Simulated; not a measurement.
Start from SiC (space group P6_3mc, No. 186).

```yaml
crystal:
  lattice:
    - [3.09415, 0.00000, 0.00000]
    - [-1.54707, 2.67961, 0.00000]
    - [0.00000, 0.00000, 10.12926]
  atoms:
    - { symbol: Si, position: [0.00000, 0.00000, 0.50031] }
    - { symbol: Si, position: [0.00000, 0.00000, 0.00031] }
    - { symbol: Si, position: [0.33333, 0.66667, 0.25025] }
    - { symbol: Si, position: [0.66667, 0.33333, 0.75025] }
    - { symbol: C, position: [0.00000, 0.00000, 0.31285] }
    - { symbol: C, position: [0.00000, 0.00000, 0.81285] }
    - { symbol: C, position: [0.33333, 0.66667, 0.06221] }
    - { symbol: C, position: [0.66667, 0.33333, 0.56221] }
```

Cartesian axes are those of the cell as printed.

Calculations: DFT with PBE, PAW potentials and a 420 eV plane-wave cutoff, no spin-orbit coupling.

Strains are applied to the cell and any free atomic positions relax.

One change was made to it. Results:

```csv
quantity,base,after
energy relative to the base (free energy F),0 meV/atom,+5.3 meV/atom
"valence-band top at Γ (three highest levels, from the VBM)","0.00, 0.00, -0.05 eV","0.00, -0.10, -0.25 eV"
band gap,2.22 eV,2.08 eV
```

Q: Which of these changes matches the shifts?
(A) tensor shear ε_xz = +1.60 %
(B) tensor shear ε_xz = +1.20 %
(C) tensor shear ε_xz = +0.80 %

A: A, tensor shear ε_xz = +1.60 %. For comparison, the band gap in the other runs: tensor shear ε_xz = +1.20 % gives 2.13 eV; tensor shear ε_xz = +0.80 % gives 2.17 eV.

Stability against distortions was not tested.
